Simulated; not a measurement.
Start of a relaxation of zinc blende InSb, (001) cell, strained to InAs (held in plane at the lattice of InAs):

```
CELL_PARAMETERS angstrom
      4.37775     0.00000     0.00000
      0.00000     4.37775     0.00000
      0.00000     0.00000     6.92557
ATOMIC_POSITIONS crystal
  In 0.00000 0.00000 0.00000
  Sb 0.50000 0.00000 0.25000
  In 0.50000 0.50000 0.50000
  Sb 0.00000 0.50000 0.75000
```

Calculation: PBE (plane waves to 420 eV, PAW). Scalar-relativistic, without spin–orbit coupling. Its k-point mesh 7×7×5, Fermi–Dirac width 0.01 eV.

Held fixed: cell quantities a, b, angles; free forces relaxed under 0.01 eV/Å.

What does it relax into, and how much energy is released?

The energy falls by 0.016 eV, and the end has space group I-4m2, which the start had and the run cannot lower.

```
CELL_PARAMETERS angstrom
      4.37775     0.00000     0.00000
      0.00000     4.37775     0.00000
      0.00000     0.00000     7.07848
ATOMIC_POSITIONS crystal
  In 0.00000 0.00000 0.00000
  Sb 0.50000 0.00000 0.25000
  In 0.50000 0.50000 0.50000
  Sb 0.00000 0.50000 0.75000
```
